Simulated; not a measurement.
A stack in vacuum: 4 layers of CdI2, started at antiparallel, shifted by (1/3,2/3) (CdI2 octahedral (1T); facing atoms over hollows or bridges).

Method: PBE+D3(BJ) (plane waves to 420 eV, PAW). Scalar-relativistic, without spin–orbit coupling; PBE gaps are too small against experiment; with elements this heavy it can move edges by tenths of an eV. Its k-point mesh 9×9×1, Fermi–Dirac width 0.01 eV. A dipole correction is on.

Q: Predict its spacing and gap.

A: 
```
Item                                                                                                          Result
---------------------------------------------------------------------  ---------------------------------------------
gap between facing atomic planes                                                                  3.37, 3.37, 3.37 Å
step of the vacuum level across the stack (top less bottom)                                                 -0.03 eV
PBE gap over the mesh and listed points off it                         2.24 eV, indirect (lowest direct gap 2.40 eV)
valence and conduction edges under the vacuum level of the lower face                               6.26 and 4.02 eV
```
